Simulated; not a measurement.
# How the lattice parameter c of HfSiO₄ (I4₁/amd, No. 141; start COD 9000852) moves with the method

No measured value is used here.

```
level (code)           value (Å)
---------------------  ---------
LDA                 ___
PBE                 ___
PBEsol            5.966
PBE-D3(BJ)        5.996
r²SCAN            5.971
r²SCAN+rVV10      5.966
```

Problem. Complete the blanks.

Solution. 
- LDA, value (Å): 5.922
- PBE, value (Å): 6.014

Density-functional levels without +SOC have no spin–orbit coupling. LDA, PBE, PBEsol, PBE-D3(BJ), r²SCAN, r²SCAN+rVV10: the relaxation could not lower the start's symmetry, so the cell can be a saddle point above a distorted one. Cutoffs differ between the levels. The program's density-functional and Hartree–Fock values are scalar-relativistic unless marked +SOC, with PAW data made under PBE.
